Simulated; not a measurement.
Start of a relaxation of (GaAs)4/(InAs)5 zinc blende (111) superlattice on InAs:

```
CELL_PARAMETERS angstrom
      4.37499     0.00000     0.00000
     -2.18749     3.78885     0.00000
      0.00000     0.00000    30.41646
ATOMIC_POSITIONS crystal
  Ga 0.00000 0.00000 0.00000
  As 0.00000 0.00000 0.07742
  Ga 0.33333 0.66667 0.10323
  As 0.33333 0.66667 0.18065
  Ga 0.66667 0.33333 0.20646
  As 0.66667 0.33333 0.28388
  Ga 0.00000 0.00000 0.30969
  As 0.00000 0.00000 0.38711
  In 0.33333 0.66667 0.41646
  As 0.33333 0.66667 0.50452
  In 0.66667 0.33333 0.53388
  As 0.66667 0.33333 0.62194
  In 0.00000 0.00000 0.65130
  As 0.00000 0.00000 0.73936
  In 0.33333 0.66667 0.76871
  As 0.33333 0.66667 0.85678
  In 0.66667 0.33333 0.88613
  As 0.66667 0.33333 0.97419
```

All values below come from PBE (plane waves to 420 eV, PAW). No spin–orbit coupling. Its k-point mesh 9×9×1, Fermi–Dirac width 0.01 eV.

Held fixed: cell quantities a, b, angles; free forces relaxed under 0.02 eV/Å.

Problem. What does it relax into, and how much energy is released?

Solution. The energy falls by 0.280 eV, and the end has space group P3m1, which the start had and the run cannot lower.

```
CELL_PARAMETERS angstrom
      4.37499     0.00000     0.00000
     -2.18749     3.78885     0.00000
      0.00000     0.00000    30.74185
ATOMIC_POSITIONS crystal
  Ga 0.00000 0.00000 0.99541
  As 0.00000 0.00000 0.07655
  Ga 0.33333 0.66667 0.10020
  As 0.33333 0.66667 0.18140
  Ga 0.66667 0.33333 0.20493
  As 0.66667 0.33333 0.28618
  Ga 0.00000 0.00000 0.30973
  As 0.00000 0.00000 0.39081
  In 0.33333 0.66667 0.41983
  As 0.33333 0.66667 0.50687
  In 0.66667 0.33333 0.53601
  As 0.66667 0.33333 0.62297
  In 0.00000 0.00000 0.65213
  As 0.00000 0.00000 0.73904
  In 0.33333 0.66667 0.76830
  As 0.33333 0.66667 0.85514
  In 0.66667 0.33333 0.88451
  As 0.66667 0.33333 0.97168
```
